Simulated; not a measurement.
We consider spinel CdAl₂O₄, described by revPBE (plane waves, PAW).

Settings: plane-wave cutoff 520 eV, 8×8×8 k mesh, Fermi–Dirac smearing 0.01 eV, scalar-relativistic PAW data made under PBE.

The direct gap at Γ against volume; x = 100 ln(V/11.039 Å³). One gap is withheld.

| V (Å³/atom) | x | gap (eV) |
|---|---|---|
| 10.598 | -4.08 | ? |
| 10.819 | -2.01 | 2.779 |
| 11.039 | 0.00 | 2.673 |
| 11.260 | 1.98 | 2.569 |
| 11.481 | 3.93 | 2.466 |

Fit a straight line to the rows shown, give the volume deformation potential and predict the withheld gap.

Means of the 4 rows: x̄ = 0.975, ȳ = 2.6218 eV. Σ(x − x̄)(y − ȳ) = -1.0326 and Σ(x − x̄)² = 19.603, so the slope is -0.0527 eV per unit of x, and dE_g/d ln V = -5.3 eV. At x = -4.08: 2.6218 + (-0.0527) × (-4.08 − (0.975)) = 2.888 eV. The run gives 2.887 eV, 0.001 eV below the line.

Spin–orbit coupling is not included.

Note: the volume lies 6 % above that of the published cell.
